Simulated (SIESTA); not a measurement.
# A self-consistent single point of Mg₃Sb₂ (P1, 5 atoms in the cell) with SIESTA

Method: GGA PBEsol, numerical atomic orbitals TZP, PseudoDojo PBEsol standard norm-conserving potentials (rewritten from UPF to PSML) run with SIESTA 5.4.2.

Input as run:

```
# files in the folder: Mg.psml Sb.psml (PseudoDojo PBEsol standard)
SystemName  Mg3Sb2
SystemLabel mg3sb2

NumberOfAtoms                5
NumberOfSpecies              2
%block ChemicalSpeciesLabel
  1 12 Mg
  2 51 Sb
%endblock ChemicalSpeciesLabel
LatticeConstant              1.0 Ang
%block LatticeVectors
     4.572520000    0.000000000    0.000000000
    -2.286260000    3.959918000    0.000000000
     0.000000000    0.000000000    7.244750000
%endblock LatticeVectors
AtomicCoordinatesFormat      ScaledCartesian
%block AtomicCoordinatesAndAtomicSpecies
    -0.010685979   -0.049815768    0.060848655  1
     0.000743035    2.650923546    2.551035859  1
     2.233717173    1.333922138    4.446371131  1
    -0.005999146    2.696830875    5.729633698  2
     2.354749491    1.287975209    1.701610656  2
%endblock AtomicCoordinatesAndAtomicSpecies

XC.functional                GGA
XC.authors                   PBEsol
PAO.BasisSize                TZP
PAO.EnergyShift              0.01 Ry
MeshCutoff                   350 Ry
%block kgrid.MonkhorstPack
    4   0   0  0.0
    0   4   0  0.0
    0   0   3  0.0
%endblock kgrid.MonkhorstPack
OccupationFunction           MP
OccupationMPOrder            0
ElectronicTemperature        580.23 K

MaxSCFIterations             150
SCF.Mixer.Method             Pulay
SCF.Mixer.Weight             0.1
SCF.Mixer.History            8
SCF.DM.Tolerance             1.0E-05
Diag.ParallelOverK           true
WriteForces                  true
```

The program printed (abridged):

```
reinit: Reading from file input.fdf

reinit: System Name: Mg3Sb2
reinit: System Label: mg3sb2

coor:   Atomic-coordinates input format  =     Cartesian coordinates
coor:                                          (in units of alat)

siesta: Atomic coordinates (Bohr) and species
siesta:     -0.02019  -0.09414   0.11499  1        1
siesta:      0.00140   5.00952   4.82076  1        2
siesta:      4.22111   2.52075   8.40242  1        3
siesta:     -0.01134   5.09627  10.82744  2        4
siesta:      4.44983   2.43392   3.21558  2        5

siesta: System type = bulk

initatomlists: Number of atoms, orbitals, and projectors:      5    74    88

siesta: ******************** Simulation parameters ****************************
redata: Spin configuration                          = none
redata: Time-Reversal Symmetry                      = T
redata: Number of Atomic Species                    =        2
redata: Mesh Cutoff                                 =   350.0000 Ry
redata: Net charge of the system                    =     0.0000 |e|
redata: Min. number of SCF Iter                     =        0
redata: Max. number of SCF Iter                     =      150
redata: SCF convergence failure will abort job
redata: SCF mix quantity                            = Hamiltonian
redata: Mix DM or H after convergence               =   F
redata: Recompute H after scf cycle                 =   F
redata: Mix DM in first SCF step                    =   T
redata: No kicks to SCF
redata: DM Mixing Weight for Kicks                  =     0.5000
redata: Require Harris convergence for SCF          =   F
redata: Harris energy tolerance for SCF             =     0.000100 eV
redata: Require DM convergence for SCF              =   T
redata: DM tolerance for SCF                        =     0.000010
redata: Require EDM convergence for SCF             =   F
redata: EDM tolerance for SCF                       =     0.001000 eV
redata: Require H convergence for SCF               =   T
redata: Hamiltonian tolerance for SCF               =     0.001000 eV
redata: Require (free) Energy convergence for SCF   =   F
redata: (free) Energy tolerance for SCF             =     0.000100 eV
redata: Using DFT-D3 dispersion                     =   F
redata: Using Saved Data (generic)                  =   F
redata: Method of Calculation                       = Diagonalization
redata: Electronic Temperature                      =   580.2300 K
redata: Number of TDED substeps                     =        3
redata: Dynamics option                             = Single-point calculation
redata: Save all siesta data in one NC              =   F
redata: ***********************************************************************

%block SCF.Mixers
  Pulay
%endblock SCF.Mixers

%block SCF.Mixer.Pulay
  # Mixing method
  method pulay
  variant stable

  # Mixing options
  weight 0.1000
  weight.linear 0.1000
  history 8
%endblock SCF.Mixer.Pulay

DM_history_depth set to one: no extrapolation allowed by default for geometry relaxation
Size of DM history Fstack: 1
Total number of electrons:    60.000000
Total ionic charge:    60.000000

* ProcessorY, Blocksize:    1  64

* Orbital distribution balance (max,min):    74    74

k-point displ. along   1 input, could be:     0.00    0.50
k-point displ. along   2 input, could be:     0.00    0.50
 Kpoints in:           32 . Kpoints trimmed:           28

siesta: k-grid: Number of k-points = 28
siesta: k-points from Monkhorst-Pack grid
siesta: k-cutoff (effective) =     9.145 Ang
siesta: k-point supercell and displacements
siesta: k-grid:     4     0     0      0.000
siesta: k-grid:     0     4     0      0.000
siesta: k-grid:     0     0     3      0.000

diag: Algorithm                                     = D&C
diag: Parallel over k                               =   F
diag: Use parallel 2D distribution                  =   F
diag: Parallel block-size                           = 64
diag: Parallel distribution                         =     1 x     1
diag: Used triangular part                          = Lower
diag: Absolute tolerance                            =  0.100E-15
diag: Orthogonalization factor                      =  0.100E-05
diag: Memory factor                                 =  1.0000

superc: Internal auxiliary supercell:     5 x     5 x     3  =      75
superc: Number of atoms, orbitals, and projectors:    375   5550   6600

                        Single-point calculation

superc: Internal auxiliary supercell:     5 x     5 x     3  =      75
superc: Number of atoms, orbitals, and projectors:    375   5550   6600

outcell: Unit cell vectors (Ang):
        4.572520    0.000000    0.000000
       -2.286260    3.959918    0.000000
        0.000000    0.000000    7.244750

outcell: Cell vector modules (Ang)   :    4.572520    4.572520    7.244750
outcell: Cell angles (23,13,12) (deg):     90.0000     90.0000    120.0000
outcell: Cell volume (Ang**3)        :    131.1793
new_DM -- step:     1
Initializing Density Matrix...

Attempting to read DM from file... Failed...
DM filled with atomic data:

InitMesh: MESH = 48 x 48 x 90 = 207360
InitMesh: Mesh cutoff (required, used) =   350.000   406.080 Ry

stepf: Methfessel-Paxton step function
       Using Hermite-Gauss polynomials of order  0

        iscf     Eharris(eV)        E_KS(eV)     FreeEng(eV)     dDmax    Ef(eV) dHmax(eV)
   scf:    1    -9772.753327    -9776.964631    -9776.964631  1.765787 -3.297846  5.293491
   scf:    2    -9777.267364    -9777.121694    -9777.121694  0.019579 -3.245960  4.686328
   scf:    3    -9777.542100    -9777.393844    -9777.393908  0.080958 -3.198380  2.363293
   scf:    4    -9777.469494    -9777.448057    -9777.449797  0.036702 -3.248976  0.678979
   scf:    5    -9777.447259    -9777.450371    -9777.452509  0.012215 -3.257049  0.444331
   scf:    6    -9777.448641    -9777.454186    -9777.455440  0.019580 -3.281446  0.279640
   [... 3 lines left out ...]
   scf:   10    -9777.456635    -9777.456606    -9777.458189  0.000505 -3.278962  0.002094
   scf:   11    -9777.456602    -9777.456604    -9777.458189  0.000052 -3.279026  0.001131
   scf:   12    -9777.456598    -9777.456601    -9777.458189  0.000052 -3.279051  0.000186
   scf:   13    -9777.456602    -9777.456601    -9777.458189  0.000012 -3.279059  0.000025
   scf:   14    -9777.456601    -9777.456601    -9777.458189  0.000001 -3.279059  0.000008

SCF Convergence by DM+H criterion
max |DM_out - DM_in|         :     0.0000010699
max |H_out - H_in|      (eV) :     0.0000075288
SCF cycle converged after 14 iterations

Using DM_out to compute the final energy and forces

siesta: E_KS(eV) =            -9777.4566

siesta: E_KS - E_eggbox =     -9777.4566

siesta: Atomic forces (eV/Ang):
     1    0.037704    0.125545   -0.424248
     2    0.235376   -0.201391    0.589767
     3    0.167457    0.055195    1.176356
     4   -0.091407   -0.189873   -0.391601
     5   -0.362490    0.187171   -0.921954
   Tot   -0.013360   -0.023353    0.028321
   Max    1.176356
   Res    0.466908    sqrt( Sum f_i^2 / 3N )
   Max    1.176356    constrained

Stress tensor Voigt[x,y,z,yz,xz,xy] (kbar):       -4.19      -11.30        1.76        4.15       -2.20       -2.09
(Free)E + p*V (eV/cell)    -9777.0834
Target enthalpy (eV/cell)    -9777.4582

siesta: Program's energy decomposition (eV):
siesta: Ebs     =     -2086.833524
siesta: Eions   =     10333.479403
siesta: Ena     =       797.335102
siesta: Ekin    =      5631.065933
siesta: Enl     =     -4044.933452
siesta: Eso     =         0.000000
siesta: Edftu   =         0.000000
siesta: DEna    =        27.034461
siesta: DUscf   =         1.920731
siesta: DUext   =         0.000000
siesta: Ex      =     -1741.423632
siesta: Ec      =      -114.976340
siesta: Exc     =     -1856.399972
siesta: Eharris =     -9777.456601
siesta: Etot    =     -9777.456601
siesta: FreeEng =     -9777.458189

siesta: Atomic forces (eV/Ang):
siesta:      1    0.037704    0.125545   -0.424248
siesta:      2    0.235376   -0.201391    0.589767
siesta:      3    0.167457    0.055195    1.176356
siesta:      4   -0.091407   -0.189873   -0.391601
siesta:      5   -0.362490    0.187171   -0.921954
siesta: ----------------------------------------
siesta:    Tot   -0.013360   -0.023353    0.028321

siesta: Stress tensor (static) (eV/Ang**3):
siesta:    -0.002616   -0.001304   -0.001376
siesta:    -0.001304   -0.007055    0.002593
siesta:    -0.001376    0.002593    0.001099

siesta: Cell volume =        131.179270 Ang**3

siesta: Pressure (static):
siesta:                Solid            Molecule  Units
siesta:           0.00003112         -0.00001447  Ry/Bohr**3
siesta:           0.00285733         -0.00132812  eV/Ang**3
siesta:           4.57795060         -2.12787672  kBar
```

The run converged in 14 iterations.

The starting cell comes from a database of computed structures (which also holds hypothetical and non-ambient phases and stackings), without a prior relaxation at this level. Its atoms were displaced at random from the sites of space group no. 164. Values carry the incompleteness of an atom-centred basis. Forces in this geometry exceed 1 eV/Å.

Cost on one core of a shared machine: roughly 30 s.
